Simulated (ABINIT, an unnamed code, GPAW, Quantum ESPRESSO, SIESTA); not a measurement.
**Code comparison for K₂Se (Fm-3m, 3 atoms in the cell)**

Self-consistent single point.

```yaml
crystal:
  lattice:
    - [0.00000, 3.83595, 3.83595]
    - [3.83595, 0.00000, 3.83595]
    - [3.83595, 3.83595, 0.00000]
  atoms:
    - { symbol: K, position: [0.25000, 0.25000, 0.25000] }
    - { symbol: K, position: [0.75000, 0.75000, 0.75000] }
    - { symbol: Se, position: [0.00000, 0.00000, 0.00000] }
```

Shared settings, as the unnamed code writes them: kpoints.mp_grid.grid = 1 1 1; scf.occupations.method = fixed. Potentials and cutoffs stand in the table.

```json
[
 {"code": "GPAW", "model": "LDA (Perdew-Wang 92), GPAW PAW datasets LDA (gpaw-data 1.0.1)", "pressure (GPa)": "-4.84", "cutoff": "550 eV"},
 {"code": "unnamed code", "model": "LDA (PW92), default PAW files made with PBE", "pressure (GPa)": "-4.84", "cutoff": "default"},
 {"code": "ABINIT", "model": "LDA (PW92), norm-conserving pseudopotentials (PseudoDojo nc-sr-04 LDA standard)", "pressure (GPa)": "-4.85", "cutoff": "43 Ha"},
 {"code": "SIESTA", "model": "LDA PW92, numerical atomic orbitals DZP, PseudoDojo LDA standard norm-conserving potentials (rewritten from UPF to PSML)", "pressure (GPa)": "-4.32", "cutoff": "grid 350 Ry"},
 {"code": "Quantum ESPRESSO", "model": "LDA (PZ), GBRV 1.5 ultrasoft (LDA) pseudopotentials", "pressure (GPa)": "-5.54", "cutoff": "40 Ry"}
]
```

The spread over the programs that give each value: pressure within 1.22 GPa.

SIESTA uses small atom-centred bases, whose incompleteness enters pressures, forces and empty levels differently from a plane-wave cutoff. The unnamed code's pressure is given at a fixed set of plane waves, as the other plane-wave codes print theirs. The same LDA comes in different parametrisations, which differ slightly.

On the base mesh (8 8 8) the same programs gave: the unnamed code pressure -1.47 GPa, gap on the mesh 1.899 eV; Quantum ESPRESSO pressure -2.20 GPa, gap on the mesh 1.898 eV; ABINIT pressure -1.47 GPa; GPAW pressure -1.52 GPa; SIESTA pressure -1.55 GPa.

The values differ from the base mesh's, so the mesh still matters here: the table compares the programs at equal settings.

The starting cell comes from a database of computed structures (which also holds hypothetical and non-ambient phases and stackings), without a prior relaxation at this level.

Left out of this page: CP2K (on another mesh); Elk (not drawn, or without a comparable value); FLEUR (with a known weakness of the program).

Keys are those of the unnamed code.
